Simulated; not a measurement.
The parent structure is GaAs in the zinc blende structure (space group F-43m, No. 216; a = 5.7461 Å).

The other end (x = 1) is GaN in the zinc blende structure (space group F-43m, No. 216): 11.77 Å³/atom, gap 1.54 eV; this end may not be an ambient phase.

Method: PBE, without spin-orbit coupling, earlier PAW set.

It is then changed as follows: N replaces 75.0 % of the As, ordered in a cell of 8 atoms (starting symmetry P-43m) and fully relaxed.

Tabulated Pauling electronegativity and covalent radius: As 2.18, 1.19 Å; N 3.04, 0.71 Å.

Starting cell:

```yaml
crystal:
  lattice:
    - [-4.90524, 0.00000, 0.00000]
    - [0.00000, -4.90524, 0.00000]
    - [0.00000, 0.00000, 4.90524]
  atoms:
    - { symbol: As, position: [0.25000, 0.25000, 0.75000] }
    - { symbol: N, position: [0.75000, 0.25000, 0.25000] }
    - { symbol: N, position: [0.25000, 0.75000, 0.25000] }
    - { symbol: N, position: [0.75000, 0.75000, 0.75000] }
    - { symbol: Ga, position: [0.00000, 0.00000, 0.00000] }
    - { symbol: Ga, position: [0.50000, 0.00000, 0.50000] }
    - { symbol: Ga, position: [0.00000, 0.50000, 0.50000] }
    - { symbol: Ga, position: [0.50000, 0.50000, 0.00000] }
```

**Question.** What does the calculation give for the mixing energy and mean first-shell distances after the change?

**Answer.** The mixing energy amounts to +0.28 eV/atom (to 0.01 eV only: unlike meshes or grids); the mean first-shell distances is As–Ga 2.298 Å (end compound 2.488 Å), N–Ga 2.048 Å (end compound 1.970 Å).

Each cell is one ordered arrangement of few atoms, which overstates ordering effects compared with a random alloy. No phonon test of stability was made. All final runs are without spin polarisation. This is not the structure that GaN has at room temperature and ambient pressure. A zero or small gap of Ga4AsN3 and GaAs can be the functional's error rather than a property of the material.
